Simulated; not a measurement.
Given:

```
Ni2Y
1.0
    0.00000     3.53431     3.53431
    3.53431     0.00000     3.53431
    3.53431     3.53431     0.00000
Y Ni
2 4
Cartesian
  3.53431   3.53431   3.53431
  5.30147   5.30147   5.30147
  2.65074   2.65074   0.88358
  2.65074   0.88358   2.65074
  0.88358   0.88358   0.88358
  0.88358   2.65074   2.65074
```

Calculation: PBEsol, DFPT electron-phonon coupling, linearised Boltzmann equation (plane waves, PAW, scalar-relativistic). Geometry: relaxed with this functional, without spin-orbit coupling.

Q: What phonon-limited resistivity does this give at 300 K?

A: 23 μΩ·cm.

A metal at this level (no band gap). Only scattering by harmonic phonons is included (no impurities, grain boundaries, electron-electron scattering or thermal expansion). Spin-orbit coupling is left out. The run warned that the eigensolver left some states short of its tolerance. Halving the electron mesh (20x20x20) moves the resistivity by up to 1 % at 300 K. Smearing 0.20 eV; phonons on a 4x4x4 q mesh, which this run doesn't test.

Formula and space group known from diffraction (Crystallography Open Database), not checked to be the room-temperature form: YNi2 (Fd-3m). Treated as nonmagnetic (a ferromagnetic start lost its moment, other orders weren't tried): YNi2 (Fd-3m).
